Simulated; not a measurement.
# Response to strain in GaP

The reference is GaP in the zinc blende structure (space group F-43m, No. 216; a = 5.506 Å). Axes: x, y, z lie along the cube axes.

Strains are applied to the cell and any free atomic positions relax; under biaxial strain the out-of-plane vector relaxes too.

Level of theory: Kohn–Sham DFT with the PBE functional, run with PAW and 420 eV plane waves, no spin-orbit coupling.

```csv
"biaxial strain, plane normal [111], relaxed out of plane (%)",band gap (eV)
0,1.58
0.42,1.48
0.83,1.38
1.25,1.28
1.67,1.19
2.08,?
2.5,1.02
```

Problem. Fit E_g = E₀ + Dε (ε in %) to the rows shown and predict the withheld row.

Solution. Least squares on the printed values gives E₀ = 1.57 eV, D = -225 meV per % of strain (largest residual 0.01 eV); this predicts 1.10 eV, and the run gives 1.11 eV, in agreement.

Stability against distortions was not tested.
